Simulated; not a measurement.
The reference is Bi$_{2}$Te$_{3}$ in the Bi2Te3 type structure (space group R-3m, No. 166; a = 4.387 Å, c = 30.290 Å (hexagonal axes)).

The values are results of DFT with PBE-D3(BJ), PAW potentials and a 420 eV plane-wave cutoff, scalar-relativistic without spin-orbit coupling, earlier PAW set, not measurements.

Before the change:

```
Property                             Value
-----------------------------  -----------
Shortest interatomic distance      3.068 Å
Band gap                           0.27 eV
Gap character                  direct at Γ
Width of the top valence band      1.60 eV
Density                         7.90 g/cm³
```

The change: a hydrostatic pressure of 3 GPa.

Problem. What happens to the shortest interatomic distance, band gap, gap character, width of the top valence band and density?

Solution. The shortest interatomic distance drops by 0.033 Å to 3.035 Å; the band gap shrinks by 0.03 eV (0.27 eV → 0.24 eV); the gap character remains direct at Γ; the width of the top valence band grows by 0.39 eV, from 1.60 eV to 1.99 eV; the density rises by 0.52 g/cm³ (7.90 g/cm³ → 8.42 g/cm³).

Spin-orbit coupling, missing from these runs, inverts the band edges of Bi2Te3 at Γ, so the size and character of the gap, and its change under pressure, hold only for the scalar-relativistic bands. Load acts through the strain it causes; cell and atoms are relaxed under it. Stability against distortions was not tested. Bi2Te3 is a narrow-gap semiconductor in reality too.
